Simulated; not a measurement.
Can ScPd$_{3}$ (Pm-3m) replace Cu in a narrow line?

ScPd3 (Pm-3m) has a bulk resistivity ρ₀ of 11.5 μΩ·cm and a mean free path ℓ of 14.8 nm. Cu (Fm-3m) has a bulk resistivity ρ₀ of 1.66 μΩ·cm and a mean free path ℓ of 40.5 nm. Both at 300 K by PBEsol, DFPT electron-phonon coupling, linearised Boltzmann equation (plane waves, PAW, scalar-relativistic); third figures are kept for the arithmetic, and halving the electron mesh moves ρ₀ by up to 1 and 1 % at 300 K, and ℓ by up to 4 and 1 % (the most at any temperature). Cell of ScPd$_{3}$ (Pm-3m): a = b = c = 3.9417 Å, α = β = γ = 90.00°. Remarks on ScPd$_{3}$ (Pm-3m): eigensolver warning.

Square wire of width d: ρ − ρ₀ = ρ₀ℓ × [0.75(1 − p)/d + 1.5R/((1 − R)D)], with p = 0.4, R = 0.4, D = d.

Task: What are ρ₀ℓ and ρ(d)?

Result: With D = d the size term is Kρ₀ℓ/d, K = 0.75 × 0.6 + 1.5 × 0.4/0.60 = 1.45. ScPd$_{3}$ (Pm-3m): ρ₀ℓ = 17.0×10⁻¹⁶ Ω·m², ρ = 11.5 + 250/d. Cu: 6.72×10⁻¹⁶ Ω·m², ρ = 1.66 + 97.5/d (μΩ·cm, d in nm).

Task: By these numbers, below which width does ScPd$_{3}$ (Pm-3m) have the lower resistivity?

Result: Nowhere: neither ρ₀ nor ρ₀ℓ of ScPd$_{3}$ (Pm-3m) lies under that of Cu.

Task: Give copper a liner of 1.5 nm on each side that carries no current, and suppose that ScPd$_{3}$ (Pm-3m) needs no liner. Tabulate ρL/d² for L = 1 μm against the trench width w. Take w = 10, 12, 18, 45 nm.

Result: 
| w (nm) | ρ, ScPd$_{3}$ (Pm-3m) (μΩ·cm) | Ω/μm, ScPd$_{3}$ (Pm-3m) | core d (nm) | ρ, Cu (μΩ·cm) | Ω/μm, Cu |
|---|---|---|---|---|---|
| 10 | 36 | 3600 | 7 | 15.6 | 3200 |
| 12 | 32 | 2200 | 9 | 12.5 | 1540 |
| 18 | 25 | 780 | 15 | 8.2 | 360 |
| 45 | 17.0 | 84 | 42 | 4.0 | 23 |

The line of Cu has the lower resistance at w = 10, 12, 18, 45 nm. For Cu, d lies under 0.3 ℓ at w = 10, 12 nm, where the formula is only a guide.

The formula is the first-order form of the Fuchs-Sondheimer and Mayadas-Shatzkes models for a square wire of an isotropic metal and fails where d lies far under ℓ. Neither p nor R nor D comes from the calculation. Defining ℓ as one path for all states would lower each ρ₀ℓ, not all alike. ρ₀ is phonon-limited: no impurities, no disorder, and the values belong to this polymorph, stable or not.

Formula and space group known from diffraction (Crystallography Open Database), not checked to be the room-temperature form: ScPd3 (Pm-3m).
